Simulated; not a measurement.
## (Mg,Cd)Te: CdMgTe$_{2}$

A 16-atom cell of (Mg,Cd)Te started in the zinc blende structure, site fractions Mg 0.500, Cd 0.500, short-range order -0.17 among the nearest mixed sites of the first mixed sublattice (0 is random, a negative value favours unlike neighbours), space group Ima2 at the end, an ordered arrangement that its symmetry holds.

The mixing enthalpy is taken against the end members in the zinc blende type (which need not be the stable form of MgTe), relaxed in the same cell and mesh.

The numbers are results of PBE (plane waves to 420 eV, PAW), not measurements. Scalar-relativistic, without spin–orbit coupling; with elements this heavy it can move edges by tenths of an eV. Its k-point mesh 4×4×4, Fermi–Dirac width 0.01 eV.

```
Quantity                                                                                               Result
----------------------------------------------------------  -------------------------------------------------
volume per atom                                                                                      35.34 Å³
Mg–Te bonds (within 1.22 times the sum of covalent radii)        2.822 Å on average, from 2.819 to 2.825 (16)
Cd–Te bonds (within 1.22 times the sum of covalent radii)        2.863 Å on average, from 2.859 to 2.868 (16)
mixing enthalpy per site of the mixed sublattice                                                        5 meV
departure of the mean lattice parameter from Vegard's line  under 0.15 %, inside the noise of the relaxations
PBE gap over the mesh and listed points off it                                                        1.31 eV
gap bowing from this cell (PBE)                                                                        0.6 eV
```

```xyz
16
Lattice="-0.0035 6.5614 6.5671 6.5614 -0.0035 6.5671 6.5579 6.5579 0.0000" Properties=species:S:1:pos:R:3 pbc="T T T"
Mg     0.0000     0.0000    -0.0099
Cd     3.2789     3.2789     0.0079
Mg     3.2914     0.0090     3.2826
Cd     6.5527     3.2702     3.2829
Cd     0.0052     3.2876     3.2829
Mg     3.2664     6.5488     3.2826
Mg     3.2789     3.2789     6.5572
Cd     6.5579     6.5579     6.5750
Te     1.6382     1.5990     1.6424
Te     4.9196     4.9589     1.6424
Te     4.9015     1.6191     4.9474
Te     8.2198     4.9373     4.9057
Te     1.6564     4.9388     4.9474
Te     4.8960     8.1784     4.9057
Te     4.8779     4.9171     8.2095
Te     8.2378     8.1986     8.2095
```
